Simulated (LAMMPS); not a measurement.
Consider a free film of Si (diamond structure), 20 Å thick, normal along the third conventional axis, 1080 atoms, heated at 3e+12 K/s in molecular dynamics.

All values are model results, not measurements: classical MD, pair style sw, file Si.sw (LAMMPS).

| T (K) | potential energy (eV/atom) |
|---|---|
| 506.1 | -4.0713 |
| 556.7 | -4.0645 |
| 607.3 | -4.0578 |
| 657.9 | -4.0518 |
| 708.5 | -4.0448 |
| 759.1 | -4.0402 |
| 809.8 | -4.0364 |
| 860.4 | -4.0296 |
| 911.0 | -4.0228 |
| 961.6 | -4.0150 |
| 1012 | -4.0087 |
| 1063 | -4.0031 |
| 1113 | -3.9958 |
| 1164 | -3.9888 |
| 1215 | -3.9795 |
| 1265 | -3.9733 |
| 1316 | -3.9678 |
| 1366 | -3.9598 |
| 1417 | -3.9530 |
| 1468 | -3.9438 |
| 1518 | -3.9349 |
| 1569 | -3.9297 |
| 1620 | -3.9145 |
| 1670 | -3.9104 |
| 1721 | -3.8996 |
| 1771 | -3.8794 |
| 1822 | -3.8535 |
| 1873 | -3.7724 |
| 1923 | -3.6067 |
| 1974 | -3.5986 |
| 2024 | -3.5900 |

Task: Read off the melting temperature on heating, the largest step of potential energy beyond the harmonic rise.

Result: Melting shows as the steepest step of the energy. melting temperature on heating: about 1900 K (steps of 51 K); largest step of potential energy beyond the harmonic rise: 0.16 eV/atom.
